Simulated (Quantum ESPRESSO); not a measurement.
# Convergence test for YCo₄Ge (Cmmm, 6 atoms in the cell)

```
CELL_PARAMETERS angstrom
      2.47995    -4.26416     0.00000
      2.47995     4.26416     0.00000
      0.00000     0.00000     3.99851
ATOMIC_POSITIONS crystal
  Y  0.00000 0.00000 0.00000
  Co 0.66756 0.33244 0.00000
  Co 0.33244 0.66756 0.00000
  Co 0.50000 0.00000 0.50000
  Co 0.00000 0.50000 0.50000
  Ge 0.50000 0.50000 0.50000
```
Moments meant for the start (each program seeds them in its own way; μB, in the order of the atoms Y Co Co Co Co Ge): 0.0 3.0 3.0 3.0 3.0 0.0.

Method: PBEsol, PSlibrary ultrasoft (PBE) pseudopotentials (plane waves; Quantum ESPRESSO 7.5).

The starting cell comes from a database of computed structures (which also holds hypothetical and non-ambient phases and stackings), without a prior relaxation at this level. The magnetic order is the one reached from the typed start; others were not searched systematically. In the base run, with a pressure of about -7 GPa the cell is away from its equilibrium volume at this level.

Held fixed: ecutwfc = 50 Ry; ecutrho = 350 Ry; occupations = smearing; smearing = cold; degauss = 0.0073499 Ry; nspin = 2; input_dft = pbesol; conv_thr = 1e-10 Ry; mixing_beta = 0.2.

The magnetic state is not the same in all runs (site moments differ, or a search went on to a lower state), so steps between rows are not convergence errors alone.

The k-point mesh (K_POINTS automatic, unshifted) was refined from run 1 to run 7, over 1 1 1, 2 2 2, 3 3 3, 4 4 4, 4 4 5, 5 5 6 and 6 6 7; the table counts the irreducible k-points, and energies are per atom, relative to the last run.

```
run  ΔF (meV/atom)  pressure (GPa)  largest force (eV/Å)  size of the net moment (μB/atom)  k-points  plane waves
---  -------------  --------------  --------------------  --------------------------------  --------  -----------
1            655.4           -0.20                 0.257                              1.17         1         3413
2             10.7           -5.23                 0.051                              0.92         6         3413
3              9.9           -5.92                 0.284                              0.79         8         3437
4            -0.44           -6.07                 0.180                              0.77        21         3428
5            -1.46           -6.60                 0.224                              0.72        21         3428
6            -1.29           -6.44                 0.206                              0.74        36         3437
7             0.00           -6.42                 0.196                              0.73        52         3437
```
